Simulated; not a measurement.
Phonon-limited resistivity of LaPb3 (Pm-3m) against temperature in μΩ·cm, the program with PBEsol, DFPT electron-phonon coupling, linearised Boltzmann equation, harmonic crystal at a fixed cell.

```tsv
T	ρ
50 K	2.3
77 K	[?]
100 K	[?]
150 K	9.0
200 K	[?]
250 K	15.5
273 K	17.0
300 K	18.7
350 K	22
400 K	25
```

Some entries are withheld; supply them.


- 77 K, ρ: 4.2
- 100 K, ρ: 5.8
- 200 K, ρ: 12.3

A metal at this level (no band gap). Only scattering by harmonic phonons is included (no impurities, grain boundaries, electron-electron scattering or thermal expansion). Spin-orbit coupling is left out, which matters with elements this heavy. Halving the electron mesh (20x20x20) moves the resistivity by up to 10 %. Smearing 0.20 eV; phonons on a 3x3x3 q mesh, which this run doesn't test and which matters most at low temperature.

Formula and space group known from diffraction (Crystallography Open Database), not checked to be the room-temperature form: LaPb3 (Pm-3m).
